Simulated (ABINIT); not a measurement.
ABINIT run on SiO₂ (P4_12_12, 12 atoms in the cell): self-consistent single point.

Method: PBE, norm-conserving pseudopotentials (PseudoDojo nc-sr-05 PBE standard) (plane waves; ABINIT 10.0.3).

The change in words: lattice scaled by 1.03; ecut: 1143 eV → 680 eV. Reference geometry:
```
SiO2
1.0
    4.95421     0.00000     0.00000
    0.00000     4.95421     0.00000
    0.00000     0.00000     6.88054
Si O
4 8
Direct
  0.69866   0.69866   0.50000
  0.80134   0.19866   0.75000
  0.30134   0.30134   0.00000
  0.19866   0.80134   0.25000
  0.89357   0.76139   0.32011
  0.73861   0.39357   0.57011
  0.10643   0.23861   0.82011
  0.26139   0.60643   0.07011
  0.39357   0.73861   0.42989
  0.23861   0.10643   0.17989
  0.60643   0.26139   0.92989
  0.76139   0.89357   0.67989
```

Reference input (self-consistent single point, DFT, PBE, plane waves, norm-conserving pseudopotentials (PseudoDojo nc-sr-05 PBE standard)): pseudos = [Si.upf, O.upf]; ecut = 1143 eV; occopt = 1; ngkpt = 3 3 2; nshiftk = 1; shiftk = 0 0 0; potentials = PseudoDojo nc-sr-05 PBE standard; nband = 34; kptopt = 1; nstep = 60; tolvrs = 1e-11. This run's input differs from it in these lines:

```diff
@@ -5,5 +5,5 @@
 rprim
-         9.3620943947    0.0000000000    0.0000000000
-         0.0000000000    9.3620943947    0.0000000000
-         0.0000000000    0.0000000000   13.0023342998
+         9.6429568297    0.0000000000    0.0000000000
+         0.0000000000    9.6429568297    0.0000000000
+         0.0000000000    0.0000000000   13.3924040075
 natom 12
@@ -25,3 +25,3 @@
          0.7613900000    0.8935700000    0.6798900000
-ecut 1143 eV
+ecut 680 eV
 occopt 1
```

The program printed (abridged):

```
--- !BeginCycle
solver: {iscf: 7, nstep: 60, nline: 4, wfoptalg: 0, }
tolerances: {tolvrs: 1.00E-11, }
...

     iter   Etot(hartree)      deltaE(h)  residm     vres2
 ETOT  1  -148.78731238964    -1.488E+02 1.812E-01 8.271E+02
 ETOT  2  -149.26583637765    -4.785E-01 3.869E-03 4.559E+02
 ETOT  3  -149.61311123368    -3.473E-01 4.532E-03 3.031E+01
 ETOT  4  -149.62154779002    -8.437E-03 1.162E-03 5.371E+00
 ETOT  5  -149.62321023559    -1.662E-03 2.945E-04 2.340E-01
   [... 6 lines left out ...]
 ETOT 12  -149.62323405613     2.899E-11 3.107E-06 2.356E-09
 ETOT 13  -149.62323405611     2.126E-11 1.217E-06 4.451E-10
 ETOT 14  -149.62323405610     1.521E-11 1.432E-06 1.541E-11
 ETOT 15  -149.62323405610    -2.672E-12 5.602E-07 2.672E-12
 At SCF step   15       vres2   =  2.67E-12 < tolvrs=  1.00E-11 =>converged.

 Cartesian components of stress tensor (hartree/bohr^3)
  sigma(1 1)=  9.59847614E-04  sigma(3 2)=  0.00000000E+00
  sigma(2 2)=  9.59847614E-04  sigma(3 1)=  0.00000000E+00
  sigma(3 3)=  9.51150117E-04  sigma(2 1)=  0.00000000E+00

 ----iterations are completed or convergence reached----

 reduced coordinates (array xred) for   12 atoms
       0.698660000000      0.698660000000      0.500000000000
       0.801340000000      0.198660000000      0.750000000000
       0.301340000000      0.301340000000      0.000000000000
       0.198660000000      0.801340000000      0.250000000000
       0.893570000000      0.761390000000      0.320110000000
       0.738610000000      0.393570000000      0.570110000000
   [... lines left out ...]
 Fermi (or HOMO) energy (hartree) =  -0.03886   Average Vxc (hartree)=  -0.29891
 Fermi (or HOMO) energy (eV) =  -1.05754   Average Vxc (eV)=  -8.13371
   [... lines left out ...]
total_energy        : -1.49623234056099E+02
total_energy_eV     : -4.07145525627512E+03
band_energy         : -1.84992228195280E+01
...

-Cartesian components of stress tensor (GPa)         [Pressure= -2.8154E+01 GPa]
- sigma(1 1)=  2.82396870E+01  sigma(3 2)=  0.00000000E+00
- sigma(2 2)=  2.82396870E+01  sigma(3 1)=  0.00000000E+00
- sigma(3 3)=  2.79837979E+01  sigma(2 1)=  0.00000000E+00

 Calculation completed.
```

The run converged in 15 iterations. Against the reference run the free energy rises by 420 meV/atom, the pressure goes from 8.45 to -28.15 GPa, the largest force goes from 0.501 to 0.385 eV/Å and the gap on the mesh goes from 5.889 to 5.247 eV. These differences mix the stretched lattice with the lower cutoff: 680 eV is too low for converged energies and stresses with these potentials, and most of the energy rise is basis-set error, not strain energy. The pressure also contains Pulay stress.

The starting cell comes from a database of computed structures (which also holds hypothetical and non-ambient phases and stackings), without a prior relaxation at this level. Its lattice was rescaled by a random factor within 2.5 % of one. For this run, on top of that: lattice scaled by 1.03.

Cost on one core of a shared machine: roughly 50 s.
